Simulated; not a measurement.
A computed series for BaTiO3: carrier doping

Start from BaTiO3 (space group R3m, No. 160).

```xyz
5
Lattice="2.8637 1.6534 2.3570 -2.8637 1.6534 2.3570 0.0000 -3.3068 2.3570" Properties=species:S:1:pos:R:3 pbc="T T T"
Ba     0.0000     0.0000     0.0249
Ti     0.0000     0.0000     3.6615
O     -1.4012     0.8090     4.5956
O      0.0000    -1.6179     4.5956
O      1.4012     0.8090     4.5956
```

Carriers are added at fixed cell with a uniform background, and the atoms are relaxed again, so the shifts include their displacements. With electrons the polar distortion vanishes (R3m becomes R-3m) at both densities in r2SCAN and at the higher one in PBE; the Fermi–Dirac width is that of 300 K.

Levels (PAW, earlier PAW set): PBE (420 eV, no spin-orbit coupling); r2SCAN (500 eV, no spin-orbit coupling).

The base cell above is that of PBE; each level relaxes its own structures.

```csv
case,"shift of the gap caused by the change, PBE","shift of the gap caused by the change, r2SCAN"
electrons 3.0×10^21 cm⁻³,-0.50 eV,-0.50 eV
electrons 2.0×10^22 cm⁻³,+0.61 eV,+0.85 eV
holes 3.0×10^21 cm⁻³,0.00 eV,-0.01 eV
holes 2.0×10^22 cm⁻³,-0.14 eV,-0.23 eV
```

The two levels differ by at most about 0.24 eV. They put the cases in the same order.

Charged cell with a jellium background: band edges are those of the host's band count, energies are not comparable with the neutral cell, and many-body gap narrowing is missing. No phonon test of stability was made. All final runs are without spin polarisation. This is not the structure that BaTiO3 has at room temperature and ambient pressure.
